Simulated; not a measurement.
We consider zinc-blende BaO (model structure), described by PBE (plane waves, PAW).

Settings: plane-wave cutoff 500 eV, 12×12×12 k mesh, Fermi–Dirac smearing 0.05 eV, scalar-relativistic PAW data made under PBE.

Cell (relaxed at this level):

BaO is taken in the cubic space group F-43m (No. 216), the zinc blende structure, Pearson symbol cF8. Lattice parameters: a = b = c = 5.952 Å, α = β = γ = 90.00°. Ba on 4a has 4 O at 2.577 Å (tetrahedral). O on 4d is surrounded by 4 Ba at 2.577 Å (tetrahedral). (Neighbours: up to the widest gap in distance over summed covalent radii, below 1.35, at either atom; cation-cation and far metal-metal contacts left out.)
(The calculation used a cell of 2 atoms; values per cell refer to that cell.)

Q: Estimate the band gap that the calculation returns.

A: 
band gap: 2.32 eV (on the SCF k mesh)

Note: the relaxation could raise the start's symmetry but not lower it, so the cell can be a saddle point.

Spin–orbit coupling is not included.

The result took around 30 core-seconds (rough).

A model structure was made by putting elements into a prototype or built by hand; it is no filed structure, need not be a known phase, and can be a saddle point held by its symmetry.
